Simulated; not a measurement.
Consider the energy of configuration A over configuration B. The value is E(A) − E(B).

Cell A: a slab of InAs (zinc blende, F-43m) cut along (110), 49 atoms, rectangular cell of 12.37 × 8.75 Å (108.3 Å²), symmetry Pm within 0.02 Å, 12.0 Å thick under 15 Å of vacuum, in-plane vectors held at the crystal's; planes from bottom to top: As4 | In4 | In4As4 × 4 | AlIn3 | As4 | In, its two faces unlike (dipole correction applied); added, foreign or displaced atoms, above the top plane and within the planes: four times In bound to 3 As at 2.65 Å; Al bound to 3 As at 2.51 Å; In bound to 3 As at 2.60–2.62 Å; In bound to 2 As at 2.94 Å; spin state with PBE: no moments, k-point mesh 2×3×1.
```
CELL_PARAMETERS angstrom
     12.37317     0.00000     0.00000
      0.00000     8.74915     0.00000
      0.00000     0.00000    27.54424
ATOMIC_POSITIONS crystal
  As 0.00933 0.62325 0.37162
  As 0.24337 0.87336 0.28038
  As 0.00414 0.11993 0.53094
  As 0.25593 0.37333 0.44755
  As 0.00793 0.60923 0.69534
  As 0.26124 0.87335 0.60612
  In 0.34751 0.12370 0.30791
  In 0.13379 0.87332 0.36470
  In 0.38180 0.62366 0.45138
  In 0.12433 0.37338 0.52432
  In 0.38122 0.12799 0.60915
  In 0.10169 0.87350 0.67046
  As 0.00934 0.12340 0.37158
  As 0.24252 0.37336 0.28039
  As 0.00430 0.62691 0.53090
  As 0.25643 0.87338 0.44678
  As 0.00755 0.13726 0.69551
  As 0.24893 0.37328 0.60524
  In 0.34749 0.62302 0.30791
  In 0.13487 0.37334 0.36529
  In 0.38183 0.12306 0.45138
  In 0.13321 0.87351 0.52606
  In 0.38105 0.61852 0.60906
  Al 0.11100 0.37298 0.67223
  As 0.50820 0.62288 0.37151
  As 0.74291 0.87336 0.28141
  As 0.50868 0.12379 0.53023
  As 0.75810 0.37331 0.44596
  As 0.48788 0.60368 0.69604
  As 0.75830 0.87313 0.61052
  In 0.84816 0.12341 0.30831
  In 0.63286 0.87336 0.36565
  In 0.88165 0.62570 0.45120
  In 0.63419 0.37320 0.52471
  In 0.88767 0.12137 0.61447
  In 0.59174 0.87311 0.67665
  As 0.50822 0.12387 0.37150
  As 0.74383 0.37338 0.28042
  As 0.50869 0.62268 0.53022
  As 0.75409 0.87335 0.44784
  As 0.48829 0.14291 0.69598
  As 0.76464 0.37321 0.60423
  In 0.84817 0.62332 0.30833
  In 0.63349 0.37337 0.36457
  In 0.88172 0.12099 0.45118
  In 0.63537 0.87321 0.52890
  In 0.88771 0.62496 0.61436
  In 0.60576 0.37362 0.66585
  In 0.32222 0.37247 0.71771
```

Cell B: a slab of InAs (zinc blende, F-43m) cut along (110), 49 atoms, rectangular cell of 12.37 × 8.75 Å (108.3 Å²), symmetry P1 within 0.02 Å, 12.0 Å thick under 15 Å of vacuum, in-plane vectors held at the crystal's; planes from bottom to top: As4 | In4 | In4As4 × 4 | AlIn3As4 | In, its two faces unlike (dipole correction applied); added, foreign or displaced atoms, above the top plane and within the planes: four times In bound to 3 As at 2.65 Å; In bound to 1 As at 3.02 Å; In bound to 3 As at 2.62–2.66 Å; Al bound to 3 As at 2.49–2.74 Å; spin state with PBE: net moment 0.8 μB a cell, k-point mesh 2×3×1.
```
CELL_PARAMETERS angstrom
     12.37317     0.00000     0.00000
      0.00000     8.74915     0.00000
      0.00000     0.00000    26.93644
ATOMIC_POSITIONS crystal
  As 0.00967 0.62293 0.37901
  As 0.24282 0.87315 0.28524
  As 0.00010 0.11964 0.54307
  As 0.25537 0.37327 0.45808
  As 0.00035 0.62155 0.71236
  As 0.25605 0.87372 0.61694
  In 0.34729 0.12319 0.31340
  In 0.13359 0.87339 0.37161
  In 0.38150 0.62405 0.46007
  In 0.11850 0.37318 0.53541
  In 0.38441 0.11803 0.61693
  In 0.10021 0.87359 0.68452
  As 0.00956 0.12372 0.37908
  As 0.24230 0.37345 0.28606
  As 0.00015 0.62688 0.54302
  As 0.25522 0.87345 0.45567
  As 0.00013 0.12540 0.71236
  As 0.25981 0.37328 0.61459
  In 0.34757 0.62341 0.31340
  In 0.13572 0.37325 0.37319
  In 0.38159 0.12268 0.45987
  In 0.12901 0.87330 0.53576
  In 0.38432 0.62890 0.61744
  In 0.11537 0.37334 0.69240
  As 0.50794 0.62305 0.37852
  As 0.74222 0.87325 0.28765
  As 0.51355 0.12139 0.53849
  As 0.75801 0.37343 0.45547
  As 0.47233 0.60321 0.70853
  As 0.74286 0.87352 0.63150
  In 0.84751 0.12348 0.31484
  In 0.63377 0.87329 0.37427
  In 0.88159 0.62521 0.46018
  In 0.63591 0.37356 0.53694
  In 0.88036 0.11124 0.62832
  In 0.63039 0.87308 0.73094
  As 0.50791 0.12355 0.37832
  As 0.74327 0.37335 0.28630
  As 0.51317 0.62545 0.53878
  As 0.75488 0.87325 0.45816
  As 0.47381 0.14185 0.70769
  As 0.76344 0.37334 0.61916
  In 0.84770 0.62312 0.31473
  In 0.63305 0.37331 0.37224
  In 0.88153 0.12145 0.46025
  In 0.64261 0.87327 0.54347
  In 0.88049 0.63565 0.62830
  In 0.59924 0.37382 0.68036
  Al 0.35519 0.37184 0.70634
```

All numbers come from an electronic-structure code, plane waves with PAW, the program's default PAW set, cutoff 420 eV, 500 eV for r2SCAN. The structures are at rest with PBE, within the held lattices; other levels are single points on them. Neutral cells; Fermi-Dirac smearing of at most 0.05 eV in the solids, energies taken to zero width. The lattices are those relaxed with PBE, so at other levels the solids can be strained, which adds to the spread. Larger cells are relaxed from a start prepared with the learned potential CHGNet, on a coarser mesh till forces fall under 0.03 eV/Å, which some starts already meet. A dispersion term (D3(BJ), or D4 for r2SCAN) was computed beside these levels and is taken off wherever the name lacks it. The PAW files were made for PBE and serve at the other functionals too. Space groups of crystals are read within 0.01 Å. Nuclei at rest; no vibrational terms. No structure search was made; lower ones may exist. Spin-orbit coupling is left out. No search over spin orders was made beyond those shown. No correction for cell size. The state moves with the level: B has a net moment of 1.0 μB with r2SCAN and 0.8 μB with PBE. Cell A has symmetry Pm within 0.02 Å and got no random move, so less symmetric positions, which may lie lower, weren't tried.

What is the computed value (PBE)?

-0.79 eV for A less B, so A lies lower.

What do the other levels give, and how wide is the spread?


```
Method  value (eV)  less PBE
------  ----------  --------
r2SCAN       -0.75      0.04
```

The levels shown span only 0.04 eV, too little to tell them apart.
